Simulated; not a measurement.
# Short convergence ladders for LaAl2 (Fd-3m, 6 atoms in the cell)

```
CELL_PARAMETERS angstrom
      0.00000     4.04414     4.04414
      4.04414     0.00000     4.04414
      4.04414     4.04414     0.00000
ATOMIC_POSITIONS crystal
  La 0.00000 0.00000 0.00000
  La 0.25000 0.25000 0.25000
  Al 0.62500 0.62500 0.62500
  Al 0.12500 0.62500 0.62500
  Al 0.62500 0.62500 0.12500
  Al 0.62500 0.12500 0.62500
```

Base method: LDA (PW92), default PAW files made with PBE (plane waves).

Base settings: basis.ecutwfc = 30.9 Ry; kpoints.mp_grid.grid = 7 7 7; hamiltonian.xc = lda; hamiltonian.pseudopotentials = {kind: paw} (the program's default PAW files); scf.occupations.method = fermi_dirac; scf.occupations.width = 0.0073 Ry.

Core times come from one kind of shared machine, to one figure; runs under 30 s give none.

**Zone-centre phonons against the cutoff**

In this ladder: phonons.method = dfpt.

The mesh stays at the base's, so the ladder's end is converged at best in this setting alone.

Frequencies are those of the unrelaxed cell, without the LO-TO term of polar crystals.

Only quantities that move along the ladder and can be compared are tabulated.

```tsv
basis.ecutwfc	highest zone-centre frequency (cm⁻¹)	lowest optical frequency (cm⁻¹)	core time / last (rough)
15.4 Ry	289.8	102.6	0.2
18.4 Ry	309.5	99.1	0.3
21.7 Ry	324.2	98.5	0.4
26.1 Ry	310.0	99.0	0.4
30.9 Ry	310.8	99.0	0.6
46.3 Ry	310.9	99.0	1
```

Coarsest basis.ecutwfc that holds the lowest optical frequency within 1 cm⁻¹ of the last step, with all finer ones: 18.4 Ry, at about 0.3 of the last step's time; the step before is off by 3.7 cm⁻¹.

Coarsest basis.ecutwfc that holds the highest zone-centre frequency within 5 cm⁻¹ of the last step, with all finer ones: 26.1 Ry, at about 0.4 of the last step's time; the step before is off by 13 cm⁻¹.

**The force threshold of a relaxation**

On LaAl2 (R3m, 6 atoms in the cell): one atom moved by 0.15 angstrom.

In this ladder: relax = atoms.

The mesh stays at the base's, so the ladder's end is converged at best in this setting alone.

Only quantities that move along the ladder and can be compared are tabulated.

| relax.f_tol | free energy less the last step's (meV/atom) | largest force left (eV/Å) | relaxation steps | core time / last (rough) |
|---|---|---|---|---|
| 0.2 eV/Å | 1.06 | 0.2151 | 2 | 0.5 |
| 0.05 eV/Å | 0.00 | 0.0056 | 3 | 0.6 |
| 0.02 eV/Å | 0.00 | 0.0057 | 4 | 0.8 |
| 0.005 eV/Å | 0.00 | 0.0058 | 4 | 0.8 |
| 0.001 eV/Å | 0.00 | 0.0001 | 5 | 1 |

Coarsest relax.f_tol that holds the largest force left within 0.02 eV/Å of the last step, with all finer ones: 0.05 eV/Å; the step before is off by 0.22 eV/Å.

Coarsest relax.f_tol that holds the free energy within 0.2 meV/atom of the last step, with all finer ones: 0.05 eV/Å; the step before is off by 1.1 meV/atom.

On the base run: the starting cell comes from a database of computed structures (which also holds hypothetical and non-ambient phases and stackings), without a prior relaxation at this level. Its lattice was rescaled by up to half a per cent.

Keys are those of the program.
